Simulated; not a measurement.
Start of a relaxation of monoclinic ZrO2 strained to silicon (strained as in a stack):

```xyz
12
Lattice="5.4700 0.0000 0.0000 0.0000 5.4700 0.0000 0.0000 -0.8865 5.0382" Properties=species:S:1:pos:R:3 pbc="T T T"
Zr     2.4955     3.6394     1.3893
Zr     2.9745     0.9441     3.6489
Zr     5.2305     3.6791     3.6489
Zr     0.2395     0.9044     1.3893
O      0.9504     4.5925     0.3273
O      4.5196    -0.0090     4.7109
O      3.6854     2.7260     4.7109
O      1.7846     1.8575     0.3273
O      4.0655     4.9361     2.2723
O      1.4044    -0.3526     2.7660
O      1.3305     2.3824     2.7660
O      4.1395     2.2011     2.2723
```

Level of theory: PBE (plane waves to 420 eV, PAW). No spin–orbit coupling. Its k-point mesh 5×5×6, Fermi–Dirac width 0.01 eV.

Held fixed: cell quantities a, b, gamma; free forces relaxed under 0.02 eV/Å.

Problem. What does it relax into, and how much energy is released?

Solution. The energy falls by 0.064 eV, and the end has space group P2_1/c, which the start had and the run cannot lower.

```xyz
12
Lattice="5.4700 0.0000 0.0000 0.0000 5.4700 0.0142 0.0000 -0.8734 4.9977" Properties=species:S:1:pos:R:3 pbc="T T T"
Zr     2.4495     3.6692     1.3909
Zr     3.0205     0.9274     3.6210
Zr     5.1845     3.6624     3.6282
Zr     0.2855     0.9342     1.3838
O      0.9176     4.5867     0.3381
O      4.5524     0.0098     4.6738
O      3.6526     2.7448     4.6809
O      1.8174     1.8517     0.3310
O      4.0351     4.8908     2.2753
O      1.4349    -0.2942     2.7366
O      1.3001     2.4408     2.7437
O      4.1699     2.1558     2.2682
```
